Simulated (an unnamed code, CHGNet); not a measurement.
For Sr2Sb (I4/mmm, No. 139), the machine-learned potential CHGNet 0.3.0 (trained on PBE and PBE+U data) gives:

```
Item                                     Value
------------------------------  --------------
equilibrium lattice constant a         5.059 Å
lattice parameter c                   17.802 Å
formation enthalpy              -1.022 eV/atom
```

### Question
What does r²SCAN-D4 in the unnamed code (PAW) give for the same quantities?

### Answer

- lattice constant a: 5.025 Å (shrinks by 0.7 %)
- lattice parameter c: 17.766 Å (shrinks by 0.2 %)
- formation enthalpy: -1.040 eV/atom (moves by -0.018 eV/atom)

Changes are worked out from the printed values.

Unless a cell is named, each level is at its own relaxed cell (CHGNet 0.3.0 37.96, r²SCAN-D4 37.38 Å³/atom).

Levels without +SOC leave out spin–orbit coupling, which shifts energies and cells of such heavy elements.

Caveats: the energies of CHGNet 0.3.0 can hold anion corrections fitted to measured formation enthalpies (CHGNet 0.3.0). The unnamed code's density-functional and Hartree–Fock values are scalar-relativistic unless marked +SOC, with PAW data made under PBE.

The unnamed code is a quantum-chemistry and plane-wave program.
